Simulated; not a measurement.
Base system: BN in the zinc blende structure (space group F-43m, No. 216; a = 3.6097 Å).

Level of theory: r2SCAN/PAW, no SOC.

Before the change:

| Quantity | Value |
|---|---|
| Pressure | 0.00 GPa |
| Smallest direct gap | 9.59 eV |
| Electron mass | 0.87 mₑ along k, 0.29 mₑ across (at X) |
| Hole mass along [100] | 0.48, 0.51, 0.51 mₑ (at Γ) |

One thing is altered: the cell is scaled by 0.9900 in all directions, atoms relaxed at fixed cell.

Task: Estimate the effect on the pressure.

Result: The pressure goes from zero to 12.49 GPa.

Task: Predict the new smallest direct gap.

Result: The smallest direct gap increases by 0.15 eV to 9.74 eV.

Task: How does this affect the electron mass?

Result: The electron mass changes from 0.87 mₑ along k, 0.29 mₑ across (at X) to 0.86 mₑ along k, 0.29 mₑ across (at X).

Task: What happens to the hole mass?

Result: The hole masses (three bands degenerate at Γ, along [100]) become 0.49, 0.51, 0.51 mₑ (base: 0.48, 0.51, 0.51 mₑ (at Γ)).

The scaled cell carries an imposed strain. Masses are band curvatures over ±0.01 Å⁻¹ around the edge. Along k means along the line from Γ to the band edge. Stability against distortions was not tested.
